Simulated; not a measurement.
Here is the system:

```
CELL_PARAMETERS angstrom
      0.00000     3.00384     3.08829
      3.00384     0.00000     3.08829
      3.00384     3.00384     0.00000
ATOMIC_POSITIONS crystal
  In 0.75000 0.75000 0.75000
  As 0.00000 0.00000 0.00000
```

Calculation: PBEsol, rigid bands (plane waves, PAW, scalar-relativistic). Condition of this run: biaxial stress xx = yy = 1 GPa (compression positive) (the target of the relaxation). Cell: cell and atoms relaxed with PBEsol, then loaded as said.

**Question.** Is this a good metal at this level?

**Answer.** No gap shows at this level, but r2SCAN opens one on the same cell, so the missing gap may be the functional's error (that test had no spin-orbit coupling). N(E_F) = 0.0036 states/eV a cell at 300 K and the Drude plasma energy along the best axis is 0.21 eV, against 9 to 13 eV for Cu, Ag and Al at such levels.

Spin-orbit coupling is left out; it can open or close a small gap.
